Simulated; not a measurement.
Base system: ZnO in the wurtzite structure (space group P6_3mc, No. 186; a = 3.231 Å, c = 5.216 Å).

Perturbation: the cell is scaled by 1.0472 in all directions; the atoms relax in the strained cell.

Levels (PAW, earlier PAW set): PBEsol (420 eV, no SOC); PBEsol+SOC (420 eV, noncollinear with spin-orbit coupling).

The geometry is relaxed with PBEsol.

| Property | Value |
|---|---|
| PBEsol band gap | 0.50 eV |
| PBEsol valence-band top at Γ | 0.00, 0.00, -0.05 eV |
| PBEsol gap character | direct at Γ |

Q: How does going to PBEsol+SOC change the band gap, valence-band top at Γ and gap character?

A: The band gap drops by 0.01 eV (0.50 eV → 0.49 eV); the valence-band top at Γ (three highest Kramers pairs, from the VBM) goes from 0.00, 0.00, -0.05 eV to 0.00, -0.02, -0.07 eV; the gap character is still direct at Γ.

Single points use the geometry relaxed with PBEsol. Differences between runs with and without spin-orbit coupling are approximate. No phonon test of stability was made.
